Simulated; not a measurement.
A run: BN with a change (two layers a cell, second turned by 180° and shifted by a/√3 the other way, start P6_3/mmc); PBE-D3(BJ) (PAW, spin-orbit coupling left out), earlier PAW set.

Input:

Input:
```yaml
crystal:
  lattice:
    - [2.5049856568, 0, 0]
    - [-1.2524928284, 2.1693812149, 0]
    - [0, 0, 6.657763299]
  atoms:
    - { symbol: B, position: [0, 0, 0.25] }
    - { symbol: N, position: [0.6666666667, 0.3333333333, 0.25] }
    - { symbol: B, position: [0, 0, 0.75] }
    - { symbol: N, position: [0.3333333333, 0.6666666667, 0.75] }
basis: { ecutwfc: 420, ecutrho_ratio: 4, xc_grid: 2, fft_grid_basis: typed }
kpoints: { mp_grid: { grid: [15, 15, 5] } }
hamiltonian:
  xc: pbe
  dispersion: d3bj
  pseudopotentials: { paw: { folder: ./paw }, kind: paw }
scf: { occupations: { method: fermi_dirac, width: 0.05 }, convergence: { dr2_threshold: 0.0000000004 } }
output: { forces: true, stress: true }
checkpoint: { write: state.ck, write_every: 1000 }
```

Output (explanatory and most iteration lines left out):

```
Pseudopotential: B, paw, valence charge 3
Pseudopotential: N, paw, valence charge 5
Crystal: 4 atoms, lattice volume = 36.180 Å³
Basis set: ecut = 420 eV, 713 PW (Γ), exchange–correlation on 36×36×90 points (8 copies of the dense FFT grid, shifted against one another)
Bands: 12, of which v1, the nominal top of the filled ones, is band 8 counted from 1 (7 counted from 0)
Symmetry: 24 space group operations
Space group: P63/mmc (ITA 194), of the structure as read, at distance tolerance 3.3e-5 Å
k-points: 81 of 1125
Functional: x = pbe(κ = 0.804, μ = 0.2195149727645171), c = pbe(β = 0.06672455060314922)
SCF iter   1: F=—  HF=-1088.035985 eV  |F-HF|=—  |Δ(HF+E_count)|=         —  Δρ=1.46e-1  dr2=7.57e0  ethr=3.10e-3  ⟨swp⟩=6.0  Hψ=5795  notcnv=0
SCF iter   2: F=—  HF=-1085.643761 eV  |F-HF|=—  |Δ(HF+E_count)|=    2.39e0  Δρ=6.97e-2  dr2=9.56e-1  ethr=3.10e-3  ⟨swp⟩=3.1  Hψ=2929  notcnv=0
SCF 1 converged in 9 iterations: F = -1085.379600 eV  dr2 = 4.77e-13
SCF converged after 9 iterations
Free energy (F): -1085.379600 eV
Internal energy: -1085.379600 eV  (E = F + TS)
E sigma→0 (E₀):  -1085.379600 eV
Fermi energy:    6.574666 eV
  E_disp       = -0.562761  (pairwise vdW)
--- Forces (eV/Å), atoms counted from 1 ---
  atom   1  B     -0.00000000    -0.00000000     0.00000000
  atom   2  N      0.00000000     0.00000000    -0.00000000
  atom   3  B     -0.00000000     0.00000000    -0.00000000
  atom   4  N      0.00000000    -0.00000000     0.00000000
--- Stress (GPa, compression-positive) ---
        0.005899      -0.000000       0.000000
        0.000000       0.005899      -0.000000
        0.000000      -0.000000       0.005041
  P = ⅓ Tr σ = 0.0056 GPa (0.056 kbar)
```

Whether these cells are dynamically stable was not tested. The cell was made from BN in the h-BN type structure (space group P6_3/mmc, No. 194; layered, stacked along the Cartesian z axis) by this change: the layers are restacked (two layers a cell, second turned by 180° and shifted by a/√3 the other way, start P6_3/mmc; a/√3 is a third of the long diagonal of a hexagonal layer's cell, and shifts in brackets are in units of the in-plane vectors) and relaxed.
